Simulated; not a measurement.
Unnamed-code run on TiB2 (P6mm, 3 atoms in the cell): self-consistent single point.

Method: PBE, norm-conserving files (source: dft) (plane waves; the unnamed code).

The change in words: lattice scaled by 0.98; basis.ecutwfc: 420 eV → 1385 eV; hamiltonian.pseudopotentials: {kind: paw} (the program's default PAW files) → {kind: nc, source: dft}. Reference geometry:
```
CELL_PARAMETERS angstrom
      1.50743    -2.61094     0.00000
      1.50743     2.61094     0.00000
      0.00000     0.00000     3.21385
ATOMIC_POSITIONS crystal
  Ti 0.00000 0.00000 0.01556
  B  0.33333 0.66667 0.50000
  B  0.66667 0.33333 0.50000
```

Reference input (self-consistent single point, DFT, PBE, plane waves, default PAW files): basis.ecutwfc = 420 eV; kpoints.mp_grid.grid = 13 13 10; hamiltonian.xc = pbe; hamiltonian.pseudopotentials = {kind: paw} (the program's default PAW files); scf.occupations.method = fermi_dirac; scf.occupations.width = 0.1 eV. This run's input differs from it in these lines:

Unnamed-code input:
```diff
@@ -3,5 +3,5 @@
   lattice:
-    - [1.507425, -2.610937, 0.000000]
-    - [1.507425, 2.610937, 0.000000]
-    - [0.000000, 0.000000, 3.213850]
+    - [1.477276, -2.558718, 0.000000]
+    - [1.477276, 2.558718, 0.000000]
+    - [0.000000, 0.000000, 3.149573]
   atoms:
@@ -11,3 +11,3 @@
 basis:
-  ecutwfc: 420.0 eV
+  ecutwfc: 1385.0 eV
 kpoints:
@@ -16,3 +16,3 @@
   xc: pbe
-  pseudopotentials: { kind: paw }
+  pseudopotentials: { kind: nc, source: dft }
 scf:
```

Output, abridged:

```
SCF iter   1: F=—  HF=-1784.815321 eV  |F-HF|=—  |Δ(HF+E_count)|=         —  Δρ=1.16e-1  dr2=5.01e0  ethr=3.10e-3  ⟨swp⟩=6.9  Hψ=10982  notcnv=0
all-band conjugate gradients solve this SCF's bands
preconditioner: auto → none
SCF iter   2: F=—  HF=-1783.611013 eV  |F-HF|=—  |Δ(HF+E_count)|=    1.20e0  Δρ=3.83e-2  dr2=5.27e-1  ethr=3.10e-3  ⟨swp⟩=4.6  Hψ=5186  notcnv=0
SCF iter   3: F=—  HF=-1783.467388 eV  |F-HF|=—  |Δ(HF+E_count)|=   1.44e-1  Δρ=7.87e-3  dr2=4.93e-3  ethr=2.93e-3  ⟨swp⟩=2.7  Hψ=3076  notcnv=0
SCF iter   4: F=—  HF=-1783.467241 eV  |F-HF|=—  |Δ(HF+E_count)|=   1.47e-4  Δρ=2.16e-3  dr2=5.00e-4  ethr=2.74e-5  ⟨swp⟩=3.3  Hψ=3979  notcnv=0
SCF iter   5: F=—  HF=-1783.467246 eV  |F-HF|=—  |Δ(HF+E_count)|=   5.23e-6  Δρ=5.70e-4  dr2=3.51e-5  ethr=2.78e-6  ⟨swp⟩=2.8  Hψ=2776  notcnv=0
SCF iter   6: F=—  HF=-1783.467243 eV  |F-HF|=—  |Δ(HF+E_count)|=   3.12e-6  Δρ=1.05e-4  dr2=2.31e-6  ethr=1.95e-7  ⟨swp⟩=2.9  Hψ=2861  notcnv=0
SCF iter   7: F=-1783.467243 eV  HF=-1783.467243 eV  |F-HF|=3.95e-9  |Δ(HF+E_count)|=   4.92e-7  Δρ=1.62e-5  dr2=1.35e-8  ethr=5.56e-10  ⟨swp⟩=9.1  Hψ=11523  notcnv=0
SCF 1 converged in 7 iterations: F = -1783.467243 eV  dr2 = 1.35e-8
Free energy (F): -1783.467243 eV
Internal energy: -1783.455671 eV  (E = F + TS)
E sigma→0 (E₀):  -1783.461457 eV
Entropy (-TS):   -0.011572 eV (-3.857 meV/atom)
Fermi energy:    16.430883 eV
--- Forces (eV/Å), atoms counted from 1 ---
  atom   1  Ti    -0.00000000    -0.00000000    -0.91307387
  atom   2  B      0.00000000     0.00000000     0.45655386
  atom   3  B     -0.00000000    -0.00000000     0.45655386
--- Stress (GPa, compression-positive) ---
       24.507595       0.000000       0.000000
        0.000000      24.507595      -0.000000
       -0.000000      -0.000000      18.975006
  P = ⅓ Tr σ = 22.6634 GPa (226.634 kbar)
  The stress holds the Pulay correction. Without it, at fixed plane waves, as pw.x and ABINIT print it: P = 22.6535 GPa
```

The run converged in 7 iterations. Against the reference run the pressure goes from 4.31 to 22.66 GPa and the largest force goes from 0.756 to 0.913 eV/Å.

The starting cell has typed, rounded lattice constants, without a prior relaxation at this level. Its lattice was rescaled by up to half a per cent. One atom was moved a little off its site on purpose. For this run, on top of that: lattice scaled by 0.98. Spin polarisation is off. The unnamed code's pressure includes its estimate of the finite-basis (Pulay) stress.
